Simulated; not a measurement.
# A computed series for MnGe: pressure series

Start from MnGe (space group P2_13, No. 198; a = 4.679 Å; ferromagnetic; a cell from a computed database, its experimental status unchecked).

Cell and atoms are relaxed at each pressure.

Computed with PBEsol (plane waves to 420 eV, PAW, no SOC).

Notes on the quantities. enthalpy: H = E + PV relative to the base's energy.

| case | density | enthalpy |
|---|---|---|
| base | 8.27 g/cm³ | – |
| pressure 0.3 GPa | 8.29 g/cm³ | +0.02 eV/atom |
| pressure 0.7 GPa | 8.32 g/cm³ | +0.06 eV/atom |
| pressure 1.5 GPa | 8.36 g/cm³ | +0.12 eV/atom |
| pressure 3 GPa | 8.46 g/cm³ | +0.24 eV/atom |
| pressure 5 GPa | 8.71 g/cm³ | +0.39 eV/atom |

Other magnetic orders, which the real material may have, were not ruled out. Load acts through the strain it causes; cell and atoms are relaxed under it. No phonon test of stability was made. No other phases were tried under pressure.

The program is an electronic-structure code.
